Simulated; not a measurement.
How far PBE and PBEsol part for MgTe, pressure 45 GPa

Consider MgTe in the wurtzite structure (space group P6_3mc, No. 186; a = 4.6086 Å, c = 7.5008 Å).

(Cell as relaxed with PBE.)

Levels (PAW, earlier PAW set): PBE (420 eV, scalar-relativistic without spin-orbit coupling); PBEsol (420 eV, no spin-orbit coupling).

Each level relaxes its own structure.

```json
[
 {"base": "volume per atom", "PBE": "34.49 Å³", "PBEsol": "33.38 Å³"},
 {"base": "lattice parameter a", "PBE": "4.609 Å", "PBEsol": "4.561 Å"}
]
```

One thing is altered: a hydrostatic pressure of 45 GPa.

| quantity | PBE | PBEsol |
|---|---|---|
| volume per atom | 20.18 Å³ | 19.83 Å³ |
| space group | P6_3/mmc (No. 194) | P6_3/mmc (No. 194) |

PBE's volume per atom lies 0.35 Å³ above PBEsol's (1.8 %); the two agree on the space group. Neither level is exact; PBEsol is the comparison here, not a measurement.

At 45 GPa the axis ratio c/a lies over 15 % from the base's, so the cell there is far from its starting form. Load acts through the strain it causes; cell and atoms are relaxed under it. No phonon test of stability was made. Tetrahedral semiconductors of this kind turn to denser phases somewhere between about 1 and 50 GPa; those were not computed, so compressed cells here can lie past the real transition. Along this pressure series the structure jumps between pressure 9 GPa and pressure 18 GPa; cells beyond that are another form of it. At 45 GPa this is the flattened wurtzite (layered, h-BN-like stacking) in which each Mg has five Te neighbours, not the six-coordinated NiAs type, which has the same space group.
